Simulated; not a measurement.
Structures of equal composition on the (115) surface of silicon: 2 pairs of surface atoms bonded, Cl on both atoms of one pair (paired Si at depth 0.0 Å) alone; 2 pairs of surface atoms bonded, Cl on both atoms of one pair (paired Si at depth 1.1 Å) alone. The slabs share one bottom face, and each structure is named by its start. These are constructed structures in small cells; real faces may alloy, dewet or reconstruct in larger ones, and not all known structures of the face are among them. Slabs of about 16 Å, Fermi-Dirac smearing of 0.025 eV. Bottom of the slabs: built like the top, H on every dangling bond, free. Relaxed from the named starts with such symmetry as they have, on meshes of like density; energies extrapolated to zero smearing; spin only where a row says so; no spin-orbit coupling, no U. Brackets mark spin-polarised runs. Where a second, spin-polarised start was run, the lower counts.

Level of theory: PBE (plane waves to 420 eV, PAW).

Rank these by energy per 1x1 cell (lowest first), as PBE gives it.

2 pairs of surface atoms bonded, Cl on both atoms of one pair (paired Si at depth 1.1 Å) alone (0.000 eV [spin start, ended non-magnetic], gap 0.79 eV on the mesh), 2 pairs of surface atoms bonded, Cl on both atoms of one pair (paired Si at depth 0.0 Å) alone (0.408 eV, gap 0.25 eV on the mesh)
